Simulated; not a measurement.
Candidate structures of WO₃, relaxed level by level: WO3 (Cmcm, No. 63, 8 atoms in the cell; start mp-2383052; a measured phase of this formula has another space group); WO3 (P-42₁m, No. 113, 16 atoms in the cell; start mp-2235359; a measured phase of this formula has another space group); WO3 (P2₁/c, No. 14, 32 atoms in the cell; start mp-619461); WO3 (Pbcm, No. 57, 16 atoms in the cell; start mp-2486616; a measured phase of this formula has another space group); WO3 (Pbcn, No. 60, 32 atoms in the cell; start mp-1172828). Levels: LDA (PAW).

Q: Rank the structures in energy at 0 K, level by level.

A: Lowest: LDA, WO3 (P2₁/c, No. 14, 32 atoms in the cell; start mp-619461) (all the others lie within 10 meV/atom of it, so the whole order is too close to call). Energies above the lowest of these candidates, meV/atom:

| structure | LDA |
|---|---|
| WO3 (P2₁/c, No. 14, 32 atoms in the cell; start mp-619461) | 0 |
| WO3 (Pbcn, No. 60, 32 atoms in the cell; start mp-1172828) | 0 |
| WO3 (Pbcm, No. 57, 16 atoms in the cell; start mp-2486616; a measured phase of this formula has another space group) | 3 |
| WO3 (P-42₁m, No. 113, 16 atoms in the cell; start mp-2235359; a measured phase of this formula has another space group) | 4 |
| WO3 (Cmcm, No. 63, 8 atoms in the cell; start mp-2383052; a measured phase of this formula has another space group) | 5 |

Static-lattice energies; unlike cells have unlike k meshes, which leaves some meV/atom of uncertainty, and other structures than these can lie lower.

Note: the relaxation could not lower the start's symmetry, so the cell can be a saddle point above a distorted one.

A start named mp-… is a Materials Project structure, which need not be a measured phase.
